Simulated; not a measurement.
Input:

Host crystal: anatase TiO2, with a band gap (PBE, scalar-relativistic without spin-orbit coupling).

End structure of Ag on the 1x1 (101) surface of anatase TiO2 (cut with top plane O), one in a 2x1 cell, started at the site 'hollow O-O-O over O at depth 4.4 Å':

```
CELL_PARAMETERS angstrom
      7.59752     0.00000     0.00000
      1.89938     5.20899     0.00000
      0.00000     0.00000    28.50000
ATOMIC_POSITIONS crystal
  O  0.14089 0.43645 0.33526
  O  0.64089 0.43645 0.33526
  Ti 0.06428 0.74287 0.36727
  Ti 0.56428 0.74287 0.36727
  O  0.28898 0.84409 0.35911
  O  0.78898 0.84409 0.35911
  O  0.46828 0.12690 0.38395
  O  0.96828 0.12690 0.38395
  Ti 0.19890 0.20438 0.38398
  Ti 0.69890 0.20438 0.38398
  O  0.11103 0.55589 0.41952
  O  0.61103 0.55589 0.41952
  O  0.21927 0.12291 0.45736
  O  0.71927 0.12291 0.45736
  Ti 0.13508 0.45958 0.48897
  Ti 0.63512 0.45963 0.48896
  O  0.36580 0.53654 0.49182
  O  0.86573 0.53731 0.49167
  O  0.04265 0.82977 0.50887
  O  0.54229 0.83054 0.50805
  Ti 0.27317 0.90801 0.50972
  Ti 0.77287 0.90815 0.50967
  O  0.18820 0.24426 0.54347
  O  0.68946 0.24442 0.54348
  O  0.30172 0.80879 0.58034
  O  0.79390 0.80925 0.58019
  Ti 0.20974 0.16456 0.61274
  Ti 0.70803 0.16284 0.61285
  O  0.44171 0.23267 0.61770
  O  0.94132 0.23386 0.61769
  O  0.11992 0.52035 0.63972
  O  0.61999 0.51990 0.64012
  Ti 0.34691 0.61989 0.63212
  Ti 0.84371 0.61884 0.63185
  O  0.26330 0.92238 0.66606
  O  0.77472 0.92156 0.66586
  Ag 0.00786 0.96768 0.71029
```

Slab: 37 atoms, 9.4 Å thick at the start under the adsorbate (thin: gaps and levels are the slab's own); k 3x4x1, smearing 0.01 eV, dipole-corrected; 14 atoms held, the rest relaxed; no symmetry held; spin-polarised, ending with about 0.3 μB a cell, a value that depends on the mesh; orders that need a larger cell were not tried, no spin-orbit, no U, no dispersion correction. The slab shows no gap over 0.04 eV on its mesh. At the end Ag is bonded to 2 O, both at about 2.3 Å. In PBE this structure is, or lies within 0.03 eV of, the lowest of the starts that converged.

A negative adsorption energy means that the adsorbate is more stable on the surface than in its reference.

**Question.** Estimate the adsorption energy against an atom of fcc Ag that PBE returns for this input.

**Answer.** 193 kJ/mol

**Question.** Estimate the change of the step from the bottom to the top vacuum level, against the clean slab that PBE returns for this input.

**Answer.** -1.53 eV

**Question.** Predict the work function of the top face from PBE.

**Answer.** 3.29 eV
